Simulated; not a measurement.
A self-consistent single point of Fe (Im-3m, 1 atom in the cell) with the unnamed code.

Method of the run: PBE (plane waves, PAW; the unnamed code).

```yaml
crystal:
  lattice:
    - [-1.43070, 1.43070, 1.43070]
    - [1.43070, -1.43070, 1.43070]
    - [1.43070, 1.43070, -1.43070]
  atoms:
    - { symbol: Fe, position: [0.00000, 0.00000, 0.00000], spin: 2.5 }
```
(The spins are starting values, not results.)

Reference input (self-consistent single point, DFT, PBE, plane waves, default PAW files): basis.ecutwfc = 420 eV; kpoints.mp_grid.grid = 16 16 16; hamiltonian.xc = pbe; hamiltonian.pseudopotentials = {kind: paw} (the program's default PAW files); magnetization.spin_polarized = true; scf.occupations.method = gaussian; scf.occupations.width = 0.1 eV. This run's input differs from it in these lines:

Unnamed-code input:
```diff
@@ -11,3 +11,3 @@
 kpoints:
-  mp_grid: { grid: [16, 16, 16] }
+  mp_grid: { grid: [26, 26, 26] }
 hamiltonian:
@@ -18,3 +18,3 @@
 scf:
-  occupations: { method: gaussian, width: 0.1 }
+  occupations: { method: gaussian, width: 0.01 }
 output:
```

Output, abridged:

```
SCF iter   1: F=—  HF=-4480.549499 eV  |F-HF|=—  |Δ(HF+E_count)|=         —  Δρ=7.79e-2 (↑7.79e-2 ↓7.19e-2)  dr2=1.54e0  dr2_m=7.74e-2  M=2.127 μB ∫|m|=2.162 μB  β_m=0.30  ethr=3.10e-3  ⟨swp⟩=5.1  Hψ=68532  notcnv=0
Mixer restart at iter 1: flushing history
all-band conjugate gradients solve this SCF's bands
preconditioner: auto → none
   [... lines left out ...]
SCF iter   9: F=—  HF=-4480.477979 eV  |F-HF|=—  |Δ(HF+E_count)|=   2.23e-8  Δρ=7.97e-6 (↑7.97e-6 ↓7.08e-6)  dr2=1.07e-10  dr2_m=6.05e-9  M=2.203 μB ∫|m|=2.328 μB  β_m=0.94  ethr=1.48e-9  ⟨swp⟩=2.5  Hψ=19738  notcnv=0  defer=1339
SCF iter  10: F=-4480.477979 eV  HF=-4480.477979 eV  |F-HF|=4.77e-10  |Δ(HF+E_count)|=  1.63e-10  Δρ=1.38e-6 (↑1.38e-6 ↓1.29e-6)  dr2=5.69e-10  dr2_m=3.48e-12  M=2.203 μB ∫|m|=2.328 μB  ethr=1.00e-12  ⟨swp⟩=4.4  Hψ=54478  notcnv=0
SCF 1 converged in 10 iterations: F = -4480.477979 eV  dr2 = 5.69e-10
Magnetization: 2.2031 μB (9.1016 up, 6.8984 down)
Absolute magnetization: 2.3282 μB (∫|ρ↑−ρ↓|, with the PAW one-centre terms)
Spin contamination: 0.0398 ħ² per cell (⟨S²⟩ above its minimum at these occupations)
Per-site moments (μB): [2.255844459034806]
Free energy (F): -4480.477979 eV
Internal energy: -4480.477920 eV  (E = F + TS)
E sigma→0 (E₀):  -4480.477950 eV
Entropy (-TS):   -0.000059 eV (-0.059 meV/atom)
Fermi energy:    17.828956 eV
--- Forces (eV/Å), atoms counted from 1 ---
  atom   1  Fe    -0.00000000    -0.00000000    -0.00000000
--- Stress (GPa, compression-positive) ---
       -5.942615      -0.000000       0.000000
       -0.000000      -5.942615      -0.000000
        0.000000       0.000000      -5.942615
  P = ⅓ Tr σ = -5.9426 GPa (-59.426 kbar)
  The stress holds the Pulay correction. Without it, at fixed plane waves, as pw.x and ABINIT print it: P = -6.0347 GPa
```

The run converged in 10 iterations. Against the reference run the free energy goes up by 1.5 meV/atom, the pressure goes from -5.01 to -5.94 GPa and the size of the net moment goes from 2.25 to 2.20 μB/atom. The mesh and the smearing width change together, so these shifts can't be put down to either alone. At a width of 0.01 eV a metal needs a very dense mesh, and part of the shifts in pressure and moment may be k-point sampling error of this run.

The starting cell has typed, rounded lattice constants, without a prior relaxation at this level. Its lattice was rescaled by up to half a per cent. With one magnetic atom in the cell only a parallel order is possible. With a pressure of about -6 GPa the cell is away from its equilibrium volume at this level. The unnamed code's pressure includes its estimate of the finite-basis (Pulay) stress.
